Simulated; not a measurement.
Structures of equal composition on the (0001) surface of wurtzite CdSe (Cd plane on top): 2x2 Se adatom at H3; 2x2 Se adatom at T1; 2x2 Se adatom at T4. The slabs share one bottom face, and each structure is named by its start. These are constructed structures in small cells; real faces may alloy, dewet or reconstruct in larger ones, and not all known structures of the face are among them. Slabs of about 15 Å with all that they carry, Fermi-Dirac smearing of 0.025 eV. Bottom of the slabs: H caps. Relaxed from the named starts with such symmetry as they have, on meshes of like density; energies extrapolated to zero smearing; no spin-orbit coupling, no U. Spin-polarised runs, if any, are marked in brackets, and their order is one that fits the cell; the others ran without spin. Where a second, spin-polarised start was run, the lower counts.

Host crystal: wurtzite CdSe, with a band gap (PBE, scalar-relativistic without spin-orbit coupling).

Method: PBE (plane waves to 420 eV, PAW).

Task: Rank these by energy per 1x1 cell (lowest first), as PBE gives it.

Result: 2x2 Se adatom at H3 (0.000 eV, gap 0.75 eV on the mesh), 2x2 Se adatom at T4 (0.044 eV (1 Se–Se bonds broke), gap 0.56 eV on the mesh), 2x2 Se adatom at T1 (0.363 eV [spin, 0.4 μB a cell], no gap over 0.04 eV on the mesh)
